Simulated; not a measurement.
**ZnO: response to strain**

Consider ZnO in the wurtzite structure (space group P6_3mc, No. 186; a = 3.279 Å, c = 5.294 Å). Axes: x lies along a and z along c of the hexagonal cell.

Strains are applied to the cell and any free atomic positions relax.

All numbers come from Kohn–Sham DFT with the PBE functional, run with PAW and 420 eV plane waves, no spin-orbit coupling.

Notes on the quantities. pressure: mean of the normal stresses, compression positive.

```tsv
change	band gap	shortest interatomic distance	pressure
base	0.74 eV	3.777 bohr	0.00 GPa
uniaxial strain ε_xx = +0.60 %	0.73 eV	3.785 bohr	-0.76 GPa
uniaxial strain ε_xx = +1.20 %	0.72 eV	3.792 bohr	-1.51 GPa
uniaxial strain ε_xx = +1.80 %	0.71 eV	3.799 bohr	-2.24 GPa
uniaxial strain ε_xx = +2.40 %	0.69 eV	3.807 bohr	-2.95 GPa
uniaxial strain ε_xx = +3.00 %	0.68 eV	3.814 bohr	-3.65 GPa
```

No phonon test of stability was made.
